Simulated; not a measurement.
## What Ga → Al does to GaAs

Base system: GaAs in the zinc blende structure (space group F-43m, No. 216; a = 5.667 Å).

Modification: Al takes the place of Ga on all its sites; the structure is relaxed again.

The values are results of r2SCAN, scalar-relativistic without spin-orbit coupling, not measurements. Settings: 10×10×10 k-points, 0.05 eV Fermi–Dirac smearing.

The volume per atom goes up by 0.136 Å³ (22.75 Å³ → 22.88 Å³) and the density drops by 1.58 g/cm³ (5.28 g/cm³ → 3.70 g/cm³). The lattice parameter a rises by 0.011 Å, from 5.667 Å to 5.678 Å and the space group remains F-43m (No. 216). The shortest interatomic distance grows by 0.005 Å (2.454 Å → 2.459 Å) and the band gap goes up by 0.855 eV to 1.82 eV. The gap character changes from direct at Γ to indirect, Γ → X and the smallest direct gap rises by 1.67 eV, from 0.96 eV to 2.63 eV. The width of the top valence band falls by 0.55 eV to 2.85 eV and the electron mass becomes 0.82 mₑ along k, 0.24 mₑ across (at X) (base: 0.051 mₑ (at Γ)). The hole mass (degenerate bands, along [100]) changes from 0.050, 0.34, 0.34 mₑ (at Γ) to 0.14, 0.48, 0.48 mₑ (at Γ).

Final structure:

```yaml
crystal:
  lattice:
    - [0.00000, 2.83897, 2.83897]
    - [2.83897, 0.00000, 2.83897]
    - [2.83897, 2.83897, 0.00000]
  atoms:
    - { symbol: As, position: [0.75000, 0.75000, 0.75000] }
    - { symbol: Al, position: [0.00000, 0.00000, 0.00000] }
```

Effective masses come from finite differences of ±0.01 Å⁻¹. Along k means along the line from Γ to the band edge. Whether these cells are dynamically stable was not tested.
